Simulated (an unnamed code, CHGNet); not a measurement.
For Ni₃Ge (Pm-3m, No. 221, 4 atoms in the cell; start mp-21008), the machine-learned potential CHGNet-r²SCAN (trained on r²SCAN data) gives:

| Item | Result |
|---|---|
| lattice parameter a | 3.536 Å |
| formation enthalpy | -0.273 eV/atom |

Q: What does PBEsol (unnamed code, plane waves, PAW) give for the same quantities?

A: 
- lattice constant a: 3.525 Å (drops by 0.3 %)
- formation enthalpy: -0.343 eV/atom (moves by -0.070 eV/atom)

Changes are worked out from the printed values.

Unless a cell is named, each level is at its own relaxed cell (CHGNet-r²SCAN 11.05, PBEsol 10.95 Å³/atom).

The crystal itself was run without spin with PBEsol; a magnetic state was not tried in these runs.

Caveats: the relaxation could not lower the start's symmetry, so the cell can be a saddle point above a distorted one (CHGNet-r²SCAN, PBEsol). The unnamed code's density-functional and Hartree–Fock values are scalar-relativistic unless marked +SOC, with PAW data made under PBE.

A start named mp-… is a Materials Project structure, which need not be a measured phase.
